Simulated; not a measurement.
Gap of a bare MgO wire along [100], square section, 32 atoms a period at several levels, all on one geometry.

Levels: PBE (plane waves to 420 eV, PAW); r2SCAN (plane waves to 500 eV, PAW); HSE06. Unmarked values and the geometry are of the first. Mesh 1×1×8. No spin polarisation. Periodic along z alone, with about 11 Å of vacuum beside it. An idealised model, cut from the bulk lattice. Only distortions within the start's symmetry and period were free. HSE06 ran on a 1×1×5 mesh and at PBE's edge points.

```tsv
level	gap (eV)
PBE	3.48
r2SCAN	___
HSE06	4.83
```

Question: Some entries are withheld; supply them.

Answer: 
- r2SCAN, gap (eV): 4.12
